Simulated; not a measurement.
Step 1 of the relaxation of Zn on the Ga site in wurtzite GaN, charge −1: positions (Å) and forces (eV/Å). Level of theory: PBE, PAW (plane waves to 420 eV). Γ-point k-points, no spin polarisation. The relaxation began from host sites, with small random moves. Other starts of this defect can end lower.

```
192
Lattice="12.8739 0.0000 0.0000 0.0000 11.1491 0.0000 0.0000 0.0000 15.7293" Properties=species:S:1:pos:R:3:forces:R:3 pbc="T T T"
Zn    -0.0408     1.8425     5.2005    1.4949    0.7377    0.2006
Ga     0.0517     3.7147     2.5891   -0.8426    0.2070    1.2374
Ga     1.6359     0.9121     2.5681   -0.4887    0.4212    1.2205
Ga     1.6291     4.6540     5.2972   -0.2920   -0.5122   -1.8350
N      0.0267     1.9075     1.9536   -0.3614   -1.1395   -0.1601
N      0.0390     3.7575     4.5742   -0.1188    0.6854   -0.1559
N      1.6419     0.9015     4.5533    0.2966   -0.6533   -0.1866
N      1.6062     4.6431     1.9651    0.5928    0.4160   -0.3772
Ga     0.0025     1.8568    10.4759   -0.1328   -0.0048   -0.1300
Ga    -0.0437     3.6938     7.8275    0.3822   -0.7326    0.0531
Ga     1.5714     0.8979     7.8269   -0.2998    1.4392    0.2163
Ga     1.6093     4.6394    10.4789   -0.1496    0.0084   -0.0204
N     -0.0435     1.8361     7.1813    0.2239    0.2415    1.5518
N      0.0045     3.7094     9.8359   -0.0683    0.2349   -0.0151
N      1.6014     0.9340     9.8386    0.2549   -0.2226    0.0165
N      1.5730     4.6403     7.1689    0.5127    0.0932    1.6972
Ga     0.0062     1.8659    15.7261   -0.1163    0.0457    0.1134
Ga    -0.0088     3.7172    13.1057    0.1163    0.0156    0.0070
Ga     1.6138     0.9255    13.0983   -0.1689    0.0924    0.2131
Ga     1.6042     4.6539    15.7255    0.0688   -0.0944    0.0390
N     -0.0010     1.8626    12.4670   -0.0109   -0.1014   -0.0795
N     -0.0026     3.7252    15.0787   -0.0180    0.0203   -0.1543
N      1.6115     0.9340    15.0887    0.0050   -0.1684   -0.2666
N      1.6137     4.6527    12.4589   -0.0515   -0.0994   -0.0113
Ga     0.0024     7.4404     5.2469    0.0319   -0.6376   -0.1019
Ga    -0.0050     9.2962     2.6158    0.3193   -0.3021    0.3139
Ga     1.6139     6.4976     2.6255   -0.1901    0.0120    0.1515
Ga     1.6465    10.2037     5.2847   -0.5749    0.9072   -1.3318
N     -0.0086     7.4344     1.9719    0.1047    0.0413   -0.1026
N      0.0162     9.2354     4.6087    0.0996    0.8010   -0.3085
N      1.6031     6.5006     4.6005    0.4054    0.2990    0.0357
N      1.6067    10.2213     1.9819    0.0014   -0.3897   -0.5374
Ga    -0.0004     7.4418    10.4796   -0.0771   -0.1918    0.0967
Ga    -0.0022     9.2814     7.8652   -0.0949    0.5804   -0.2737
Ga     1.6039     6.4988     7.8689    0.0104   -0.1399   -0.2444
Ga     1.6162    10.2236    10.4790   -0.1152    0.1428    0.0109
N      0.0012     7.4399     7.2210   -0.0592   -0.1069    0.0986
N     -0.0049     9.2842     9.8363    0.2187    0.1149    0.0517
N      1.6020     6.5071     9.8335    0.1567   -0.0728    0.1299
N      1.6219    10.2707     7.1880   -0.1491   -1.5147    0.8549
Ga    -0.0063     7.4376    15.7220    0.0750   -0.0683    0.2161
Ga     0.0044     9.2942    13.0993   -0.1175   -0.0793    0.1335
Ga     1.6035     6.5020    13.1126    0.0732    0.0501   -0.0675
Ga     1.6007    10.2189    15.7259    0.1767    0.0465    0.1269
N     -0.0084     7.4337    12.4624    0.1954    0.0195   -0.0546
N      0.0087     9.2917    15.0789   -0.2063   -0.0165   -0.0694
N      1.6127     6.5111    15.0858   -0.0701   -0.0218   -0.1295
N      1.6007    10.2203    12.4623    0.2144   -0.0600   -0.0988
Ga     3.1711     1.8232     5.2474    0.2057    0.3205   -0.2904
Ga     3.2146     3.7165     2.6115    0.0323   -0.0325    0.1980
Ga     4.8195     0.9312     2.6179    0.0724    0.1283    0.2040
Ga     4.8338     4.6413     5.2449    0.0682   -0.0332   -0.2956
N      3.2158     1.8592     1.9650    0.3827    0.1273   -0.2727
N      3.2716     3.7244     4.5680   -0.6269   -0.1875    0.4897
N      4.8257     0.9353     4.5883    0.2181   -0.1540    0.0882
N      4.8285     4.6512     1.9670   -0.0013    0.0479   -0.0746
Ga     3.2257     1.8606    10.4790   -0.2300   -0.2091   -0.0833
Ga     3.2266     3.7116     7.8644   -0.4466   -0.3943   -0.3042
Ga     4.8293     0.9191     7.8615    0.2045    0.0263   -0.0482
Ga     4.8260     4.6555    10.4843   -0.0174   -0.1852   -0.0348
N      3.2506     1.8121     7.2388   -0.6721    0.7011   -0.1679
N      3.2216     3.7088     9.8358    0.0340    0.2386    0.0632
N      4.8294     0.9261     9.8300    0.0293   -0.0158    0.2419
N      4.8214     4.6415     7.2111    0.1238    0.1141    0.1807
Ga     3.2139     1.8601    15.7350    0.1626   -0.0086   -0.0827
Ga     3.2225     3.7095    13.1000   -0.1904    0.0704    0.2352
Ga     4.8243     0.9336    13.0997    0.0667   -0.1062    0.2057
Ga     4.8331     4.6538    15.7282   -0.1066   -0.2276    0.0144
N      3.2158     1.8571    12.4682    0.0704   -0.0120   -0.2377
N      3.2127     3.7109    15.0844    0.1453    0.1752   -0.1571
N      4.8309     0.9213    15.0818   -0.0369    0.1641   -0.0939
N      4.8221     4.6378    12.4594    0.1193    0.1173   -0.0295
Ga     3.2258     7.4374     5.2450   -0.1993   -0.0501   -0.2741
Ga     3.2219     9.2980     2.6206   -0.0963    0.0023    0.1516
Ga     4.8198     6.5065     2.6210    0.0243   -0.0660    0.0728
Ga     4.8359    10.2180     5.2390   -0.1462    0.3147   -0.0827
N      3.2199     7.4410     1.9724   -0.0147   -0.0452   -0.0972
N      3.2179     9.3001     4.5976    0.4294   -0.4703   -0.0323
N      4.8354     6.5082     4.5927    0.0344   -0.0003    0.1010
N      4.8341    10.2255     1.9752   -0.0369   -0.1198   -0.0694
Ga     3.2194     7.4279    10.4907   -0.1145    0.1023   -0.1543
Ga     3.2127     9.2949     7.8580    0.1056    0.1426    0.0296
Ga     4.8310     6.4940     7.8622   -0.0476    0.1784   -0.1955
Ga     4.8366    10.2226    10.4850   -0.1099    0.0380   -0.1125
N      3.2128     7.4390     7.2153    0.0795   -0.1013    0.1759
N      3.2223     9.2915     9.8462   -0.0109   -0.0686   -0.1151
N      4.8225     6.5031     9.8309    0.0635    0.0427    0.1262
N      4.8318    10.2271     7.2140    0.0374   -0.3403    0.0994
Ga     3.2232     7.4308    15.7203   -0.0129    0.0824    0.1629
Ga     3.2249     9.2957    13.1038   -0.0995   -0.0417    0.0109
Ga     4.8216     6.4970    13.1020    0.1697    0.0360    0.0872
Ga     4.8311    10.2265    15.7338   -0.0926   -0.0870   -0.0414
N      3.2272     7.4316    12.4574   -0.1692    0.0239    0.0662
N      3.2130     9.2871    15.0756    0.1487    0.0817    0.0267
N      4.8357     6.5005    15.0795   -0.0339    0.1020   -0.0830
N      4.8327    10.2195    12.4521   -0.1062    0.0590    0.0623
Ga     6.4387     1.8574     5.2325   -0.1061   -0.0482    0.0304
Ga     6.4311     3.7216     2.6174    0.0330   -0.0838    0.1284
Ga     8.0418     0.9353     2.6170    0.0843    0.0869    0.2520
Ga     8.0525     4.6510     5.2458    0.1339   -0.3714   -0.3733
N      6.4387     1.8632     1.9666   -0.1207   -0.0010    0.0619
N      6.4419     3.7121     4.5892    0.0515    0.1841    0.1187
N      8.0445     0.9243     4.6020    0.0366    0.0084   -0.0783
N      8.0464     4.6426     1.9821   -0.0997    0.1788   -0.2689
Ga     6.4282     1.8575    10.4833    0.1493    0.0248   -0.0596
Ga     6.4410     3.7134     7.8548   -0.0442   -0.0118    0.0556
Ga     8.0535     0.9325     7.8603   -0.3569   -0.1711    0.0419
Ga     8.0396     4.6503    10.4891    0.1391   -0.1473   -0.1064
N      6.4347     1.8634     7.2230    0.1435   -0.0637   -0.0541
N      6.4306     3.7220     9.8420    0.0495    0.0074   -0.0644
N      8.0507     0.9374     9.8389   -0.1654   -0.0633    0.0929
N      8.0516     4.6486     7.2103   -0.0714   -0.0913    0.2021
Ga     6.4438     1.8592    15.7331   -0.1255   -0.0646   -0.0322
Ga     6.4348     3.7168    13.1143   -0.0006   -0.1439   -0.0563
Ga     8.0547     0.9307    13.1056   -0.2209   -0.0371    0.1433
Ga     8.0510     4.6522    15.7325    0.0011   -0.2140    0.0853
N      6.4304     1.8519    12.4574    0.1016    0.1300    0.0424
N      6.4436     3.7113    15.0835   -0.0554    0.1306   -0.0322
N      8.0442     0.9304    15.0899    0.0833   -0.1061   -0.1873
N      8.0425     4.6370    12.4619   -0.0329    0.2060    0.0053
Ga     6.4459     7.4332     5.2418   -0.1239    0.0982   -0.0979
Ga     6.4388     9.2821     2.6239   -0.0400    0.2043    0.0588
Ga     8.0505     6.5024     2.6116   -0.0909   -0.0262    0.1417
Ga     8.0466    10.2268     5.2340    0.0232    0.0638    0.1876
N      6.4310     7.4371     1.9781    0.1017   -0.0985   -0.1058
N      6.4375     9.3004     4.5964    0.0916   -0.2737   -0.0402
N      8.0394     6.5029     4.5893    0.1517    0.0640    0.0362
N      8.0420    10.2267     1.9768    0.0361   -0.1500   -0.0871
Ga     6.4286     7.4357    10.4869    0.0844    0.0863   -0.0398
Ga     6.4417     9.2902     7.8703   -0.0655    0.0744   -0.2543
Ga     8.0507     6.4970     7.8682   -0.0429    0.0981   -0.0824
Ga     8.0479    10.2289    10.4886    0.0085    0.0027   -0.0706
N      6.4440     7.4359     7.2124   -0.0586   -0.1449    0.1708
N      6.4357     9.2965     9.8307    0.0699   -0.1119    0.2451
N      8.0424     6.5104     9.8435   -0.0691   -0.0985   -0.0130
N      8.0421    10.2190     7.2245    0.0651   -0.0706   -0.0669
Ga     6.4411     7.4356    15.7351   -0.0681    0.0827   -0.0641
Ga     6.4281     9.2905    13.1041    0.1398    0.0533    0.0809
Ga     8.0525     6.5065    13.1106    0.0015   -0.0405   -0.0815
Ga     8.0509    10.2152    15.7319   -0.0228    0.1289   -0.0393
N      6.4421     7.4391    12.4623   -0.1195   -0.1763   -0.0390
N      6.4384     9.2985    15.0756   -0.0006   -0.1675    0.0834
N      8.0412     6.4971    15.0834    0.1216    0.1719   -0.0126
N      8.0404    10.2196    12.4665    0.0561    0.0059   -0.0701
Ga     9.6954     1.8207     5.2635   -0.0851    0.1413   -0.5184
Ga     9.6526     3.7236     2.6204    0.3765   -0.3026    0.0483
Ga    11.2606     0.8681     2.6238    0.3183    1.5629    0.7461
Ga    11.3138     4.6347     5.2733   -0.1695   -0.3982   -0.8743
N      9.6481     1.8534     1.9764    0.1602   -0.0741   -0.1651
N      9.6289     3.6734     4.5634    0.4357    0.5192    0.8641
N     11.3061     0.9538     4.6310   -2.0634   -1.8833   -1.4629
N     11.2708     4.6512     1.9753   -0.1069   -0.0125   -0.2398
Ga     9.6618     1.8530    10.4842    0.0153    0.0294    0.0064
Ga     9.6590     3.7075     7.8595   -0.2732   -0.3585    0.0417
Ga    11.2102     0.9111     7.8437    1.5327    0.6352    0.2926
Ga    11.2624     4.6395    10.4792    0.1927   -0.0099   -0.0686
N      9.6595     1.8017     7.2380   -0.6553    1.1711   -0.2730
N      9.6612     3.7104     9.8358   -0.2639    0.0982    0.0990
N     11.2587     0.9342     9.8332   -0.0133   -0.2069    0.2939
N     11.2231     4.6635     7.2556    0.3363   -0.0945   -0.4077
Ga     9.6551     1.8595    15.7363    0.0461   -0.0845    0.1148
Ga     9.6486     3.7137    13.1000    0.1144   -0.0308    0.1769
Ga    11.2649     0.9190    13.1075    0.0222    0.1555    0.0371
Ga    11.2569     4.6432    15.7303    0.0998   -0.0364    0.2549
N      9.6486     1.8568    12.4654    0.1516    0.0011   -0.0530
N      9.6571     3.7097    15.0863   -0.1040    0.1064   -0.2053
N     11.2657     0.9212    15.0840   -0.0014    0.0810   -0.0566
N     11.2584     4.6477    12.4539   -0.0244   -0.0641    0.0601
Ga     9.6577     7.4257     5.2437    0.0661    0.0454   -0.1180
Ga     9.6491     9.2960     2.6198   -0.0209   -0.0566    0.1487
Ga    11.2559     6.5035     2.6215    0.2258   -0.2182    0.1878
Ga    11.2917    10.1935     5.1953    0.0014    0.9770    0.5893
N      9.6530     7.4397     1.9778   -0.0434    0.0543   -0.1876
N      9.6532     9.2965     4.6021   -0.0379   -0.2813   -0.1843
N     11.2686     6.5036     4.6031   -0.2408    0.0772    0.0845
N     11.2725    10.2232     1.9710   -0.1503   -0.5526   -0.1567
Ga     9.6524     7.4281    10.4780    0.1202    0.1713    0.0898
Ga     9.6641     9.2893     7.8651    0.0775    0.2736   -0.1838
Ga    11.2578     6.5067     7.8586    0.1067    0.1116    0.2213
Ga    11.2701    10.2189    10.4774   -0.0961    0.2648    0.0344
N      9.6582     7.4310     7.2250   -0.1101    0.0890   -0.0396
N      9.6566     9.2996     9.8419   -0.0558   -0.1943    0.0595
N     11.2667     6.5015     9.8464   -0.0546    0.0719   -0.0998
N     11.2665    10.2782     7.2285   -0.0330   -1.7159   -0.3882
Ga     9.6628     7.4340    15.7221   -0.0804   -0.0345    0.1157
Ga     9.6591     9.2970    13.1019   -0.0845   -0.1146    0.0280
Ga    11.2711     6.4961    13.1053   -0.1501    0.0641    0.0326
Ga    11.2710    10.2219    15.7337    0.0043   -0.0141   -0.1977
N      9.6626     7.4375    12.4582   -0.0901   -0.0826    0.0389
N      9.6627     9.2879    15.0773   -0.0361    0.0391    0.0723
N     11.2625     6.4968    15.0857    0.0209    0.1098   -0.2014
N     11.2621    10.2153    12.4672    0.0974    0.0322   -0.1841
```

The cell's energy here lies 1.27 eV above the relaxed end, reached after 5 steps.
